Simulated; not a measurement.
## Step by step: formation energy of AlAs (wurtzite, P6₃mc) from the elements

Subject: the formation energy of AlAs (wurtzite, P6₃mc) from the elements. Reaction: As (R-3m) + Al (fcc) → AlAs (wurtzite). A negative value means that the right-hand side lies lower. The value is per atom of the solid.

AlAs (wurtzite, P6₃mc), 4 atoms in the cell, strained: lattice held at the given values; this is a cell whose start was taken from, or built on, an entry of a structure database, and that this text hasn't matched to a measured one. Conventional cell: a = b = 4.0024 Å, c = 6.5778 Å, α = β = 90.00°, γ = 120.00°.

The program with PAW potentials; structures come from PBE+D3(BJ) relaxations, nuclei static, no net charge. The program runs with its default PAW set. Other levels take these structures. The lattices are those relaxed with PBE+D3(BJ) or held as stated, so at other levels the solids can be strained. A dispersion term (D3(BJ), or D4 for r2SCAN) was computed beside these levels and is taken off wherever the name lacks it. Space groups of crystals are read within 0.01 Å.

Total energies of the cells in eV, at zero smearing width. They compare only within one column; the weights balance every element.

```
cell             atoms  weight           PBE
---------------  -----  ------  ------------
AlAs (wurtzite)      4      +1  -10789.19145
As (R-3m)            2      −1   -9712.24168
Al (fcc)             1      −2    -537.49609
```

PBE: (-10789.19145) − (-9712.24168) − 2 × (-537.49609) = -1.958 eV; dividing by 4 atoms gives -0.49 eV/atom.

What follows from the PBE value: A formula unit of AlAs has 2 atoms, so it forms with -0.4894 × 2 = -0.979 eV, or -94.5 kJ/mol at 96.485 kJ/mol per eV.
